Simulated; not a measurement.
Start from SiO₂ (space group P4_2/nmc, No. 137; a = 2.8211 Å, c = 8.6033 Å).

One thing is altered: the cell is scaled by 1.0303 in all directions, atoms relaxed at fixed cell.

Levels (PAW): PBEsol (420 eV, no spin-orbit coupling); HSE06 (420 eV, no spin-orbit coupling).

The geometry is relaxed with PBEsol.

| Item | Value |
|---|---|
| PBEsol lowest conduction level above the VBM at special points | Γ 4.47 eV; Z 5.05 eV; X 7.22 eV |

With HSE06 at the same geometry, the lowest conduction level above the VBM at special points changes from Γ 4.47 eV; Z 5.05 eV; X 7.22 eV to Γ 6.44 eV; Z 7.06 eV; X 9.36 eV.

Some levels are single points on a geometry relaxed with another level. The hybrid gap comes from the SCF mesh plus the semilocal run's edge points and a few special points and is an upper bound. Relaxations keep the symmetry of their start, so a distortion to a lower symmetry or another phase is not found. SiO2 in this structure type is a model phase that may not exist.
